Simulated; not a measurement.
**Li2S: response to strain**

Consider Li2S in the anti-fluorite structure (space group Fm-3m, No. 225; a = 5.6549 Å). Axes: x, y, z lie along the cube axes.

Strains are applied to the cell and any free atomic positions relax; under biaxial strain the out-of-plane vector relaxes too.

The values are results of PBEsol, without spin-orbit coupling, not measurements.

Candidates:
(a) biaxial strain +0.50 %, plane normal [001], relaxed out of plane
(b) biaxial strain +1.00 %, plane normal [001], relaxed out of plane
(c) biaxial strain −1.50 %, plane normal [001], relaxed out of plane
(d) biaxial strain +1.50 %, plane normal [001], relaxed out of plane
(e) biaxial strain +2.50 %, plane normal [001], relaxed out of plane

Q: Order them by out-of-plane strain, highest first.

A: (c) biaxial strain −1.50 %, plane normal [001], relaxed out of plane (+0.73 %), (a) biaxial strain +0.50 %, plane normal [001], relaxed out of plane (-0.24 %), (b) biaxial strain +1.00 %, plane normal [001], relaxed out of plane (-0.47 %), (d) biaxial strain +1.50 %, plane normal [001], relaxed out of plane (-0.68 %), (e) biaxial strain +2.50 %, plane normal [001], relaxed out of plane (-1.11 %)

No phonon test of stability was made.
